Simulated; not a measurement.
The parent structure is TeO2 (space group P2_12_12_1, No. 19; a = 4.433 Å, b = 4.883 Å, c = 8.783 Å).

Structures relaxed with Kohn–Sham DFT with the r2SCAN functional, run with PAW and 500 eV plane waves, without spin-orbit coupling.

Base:

Simulated powder pattern, Cu Kα1, λ = 1.54056 Å (kinematic, ideal powder, no thermal factors, no anomalous dispersion; the 8 strongest lines at most, above 2 %, up to 2θ = 90°):

| 2θ (°) | I/Imax (%) | hkl |
|---|---|---|
| 22.45 | 43 | (101) |
| 27.14 | 35 | (110) |
| 27.29 | 100 | (012) |
| 28.59 | 27 | (102) |
| 29.02 | 61 | (111) |
| 42.00 | 21 | (201) |
| 46.10 | 20 | (211) |
| 55.23 | 25 | (213) |

It is then changed as follows: full substitution O → F, then cell and atoms are relaxed.

After the change:

Simulated powder pattern, Cu Kα1, λ = 1.54056 Å (kinematic, ideal powder, no thermal factors, no anomalous dispersion; the 8 strongest lines at most, above 2 %, up to 2θ = 90°):

```tsv
2θ (°)	I/Imax (%)	hkl
18.31	53	(200)
21.43	56	(101)
27.54	100	(210)
28.26	59	(011)
33.88	54	(211)
39.92	68	(311)
41.48	41	(020)
45.68	51	(112)
```

The indices refer to each structure's own conventional cell; one index is shown for lines that coincide. The space group is now Pnma (No. 62).

Stability against distortions was not tested. As relaxed here, TeF2 is a hypothetical phase, not in the database extracts checked.
